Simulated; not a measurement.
A structure of (GaN)4/(InN)4 wurtzite (0001) superlattice on GaN off equilibrium:

```
CELL_PARAMETERS angstrom
      3.21814     0.00000     0.00000
     -1.60907     2.78699     0.00000
      0.00000     0.00000    22.89130
ATOMIC_POSITIONS crystal
  Ga 0.33333 0.66667 0.00000
  N  0.33333 0.66667 0.08613
  Ga 0.66667 0.33333 0.11453
  N  0.66667 0.33333 0.20067
  Ga 0.33333 0.66667 0.22907
  N  0.33333 0.66667 0.31520
  Ga 0.66667 0.33333 0.34360
  N  0.66667 0.33333 0.42973
  In 0.33333 0.66667 0.46333
  N  0.33333 0.66667 0.56520
  In 0.66667 0.33333 0.59880
  N  0.66667 0.33333 0.70067
  In 0.33333 0.66667 0.73426
  N  0.33333 0.66667 0.83613
  In 0.66667 0.33333 0.86973
  N  0.66667 0.33333 0.97160
```

The numbers are results of PBE (plane waves to 420 eV, PAW), not measurements. Scalar-relativistic, without spin–orbit coupling. Its k-point mesh 12×12×2, Fermi–Dirac width 0.01 eV.

Problem. What forces act on the atoms (eV/Å, in the order given), and what is the pressure?

Solution. 
| atom | Fx | Fy | Fz |
|---|---|---|---|
| Ga1 | 0.000 | 0.000 | -0.654 |
| N2 | 0.000 | 0.000 | 0.462 |
| Ga3 | 0.000 | 0.000 | -0.437 |
| N4 | 0.000 | 0.000 | 0.420 |
| Ga5 | 0.000 | 0.000 | -0.420 |
| N6 | 0.000 | 0.000 | 0.421 |
| Ga7 | 0.000 | 0.000 | -0.306 |
| N8 | 0.000 | 0.000 | -1.706 |
| In9 | 0.000 | 0.000 | 2.701 |
| N10 | 0.000 | 0.000 | -2.556 |
| In11 | 0.000 | 0.000 | 2.507 |
| N12 | 0.000 | 0.000 | -2.494 |
| In13 | 0.000 | 0.000 | 2.493 |
| N14 | 0.000 | 0.000 | -2.525 |
| In15 | 0.000 | 0.000 | 2.497 |
| N16 | 0.000 | 0.000 | -0.403 |

Pressure: 17.02 GPa.
